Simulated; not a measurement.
Start of a relaxation of (AlN)13/(TiN)1 rock salt (001) superlattice on TiN (AlN held in this type, which need not be the stable form):

```yaml
crystal:
  lattice:
    - [3.00284, 0.00000, 0.00000]
    - [0.00000, 3.00284, 0.00000]
    - [0.00000, 0.00000, 27.74538]
  atoms:
    - { symbol: Al, position: [0.00000, 0.00000, 0.00000] }
    - { symbol: N, position: [0.50000, 0.50000, 0.00000] }
    - { symbol: Al, position: [0.50000, 0.50000, 0.07103] }
    - { symbol: N, position: [0.00000, 0.00000, 0.07103] }
    - { symbol: Al, position: [0.00000, 0.00000, 0.14207] }
    - { symbol: N, position: [0.50000, 0.50000, 0.14207] }
    - { symbol: Al, position: [0.50000, 0.50000, 0.21310] }
    - { symbol: N, position: [0.00000, 0.00000, 0.21310] }
    - { symbol: Al, position: [0.00000, 0.00000, 0.28414] }
    - { symbol: N, position: [0.50000, 0.50000, 0.28414] }
    - { symbol: Al, position: [0.50000, 0.50000, 0.35517] }
    - { symbol: N, position: [0.00000, 0.00000, 0.35517] }
    - { symbol: Al, position: [0.00000, 0.00000, 0.42621] }
    - { symbol: N, position: [0.50000, 0.50000, 0.42621] }
    - { symbol: Al, position: [0.50000, 0.50000, 0.49724] }
    - { symbol: N, position: [0.00000, 0.00000, 0.49724] }
    - { symbol: Al, position: [0.00000, 0.00000, 0.56828] }
    - { symbol: N, position: [0.50000, 0.50000, 0.56828] }
    - { symbol: Al, position: [0.50000, 0.50000, 0.63931] }
    - { symbol: N, position: [0.00000, 0.00000, 0.63931] }
    - { symbol: Al, position: [0.00000, 0.00000, 0.71035] }
    - { symbol: N, position: [0.50000, 0.50000, 0.71035] }
    - { symbol: Al, position: [0.50000, 0.50000, 0.78138] }
    - { symbol: N, position: [0.00000, 0.00000, 0.78138] }
    - { symbol: Al, position: [0.00000, 0.00000, 0.85242] }
    - { symbol: N, position: [0.50000, 0.50000, 0.85242] }
    - { symbol: Ti, position: [0.50000, 0.50000, 0.92621] }
    - { symbol: N, position: [0.00000, 0.00000, 0.92621] }
```

Level of theory: PBE (plane waves to 420 eV, PAW). Scalar-relativistic, without spin–orbit coupling; the runs are not spin-polarised. Its k-point mesh 12×12×2, Fermi–Dirac width 0.05 eV.

Held fixed: cell quantities a, b, angles; free forces relaxed under 0.02 eV/Å.

**Question.** What does it relax into, and how much energy is released?

**Answer.** The energy falls by 0.064 eV, and the end has space group P4/mmm, which the start had and the run cannot lower.

```yaml
crystal:
  lattice:
    - [3.00284, 0.00000, 0.00000]
    - [0.00000, 3.00284, 0.00000]
    - [0.00000, 0.00000, 27.88768]
  atoms:
    - { symbol: Al, position: [0.00000, 0.00000, 0.00073] }
    - { symbol: N, position: [0.50000, 0.50000, 0.00202] }
    - { symbol: Al, position: [0.50000, 0.50000, 0.07247] }
    - { symbol: N, position: [0.00000, 0.00000, 0.07214] }
    - { symbol: Al, position: [0.00000, 0.00000, 0.14305] }
    - { symbol: N, position: [0.50000, 0.50000, 0.14313] }
    - { symbol: Al, position: [0.50000, 0.50000, 0.21388] }
    - { symbol: N, position: [0.00000, 0.00000, 0.21386] }
    - { symbol: Al, position: [0.00000, 0.00000, 0.28465] }
    - { symbol: N, position: [0.50000, 0.50000, 0.28465] }
    - { symbol: Al, position: [0.50000, 0.50000, 0.35543] }
    - { symbol: N, position: [0.00000, 0.00000, 0.35543] }
    - { symbol: Al, position: [0.00000, 0.00000, 0.42621] }
    - { symbol: N, position: [0.50000, 0.50000, 0.42621] }
    - { symbol: Al, position: [0.50000, 0.50000, 0.49699] }
    - { symbol: N, position: [0.00000, 0.00000, 0.49699] }
    - { symbol: Al, position: [0.00000, 0.00000, 0.56777] }
    - { symbol: N, position: [0.50000, 0.50000, 0.56777] }
    - { symbol: Al, position: [0.50000, 0.50000, 0.63853] }
    - { symbol: N, position: [0.00000, 0.00000, 0.63856] }
    - { symbol: Al, position: [0.00000, 0.00000, 0.70937] }
    - { symbol: N, position: [0.50000, 0.50000, 0.70929] }
    - { symbol: Al, position: [0.50000, 0.50000, 0.77995] }
    - { symbol: N, position: [0.00000, 0.00000, 0.78028] }
    - { symbol: Al, position: [0.00000, 0.00000, 0.85169] }
    - { symbol: N, position: [0.50000, 0.50000, 0.85040] }
    - { symbol: Ti, position: [0.50000, 0.50000, 0.92621] }
    - { symbol: N, position: [0.00000, 0.00000, 0.92621] }
```
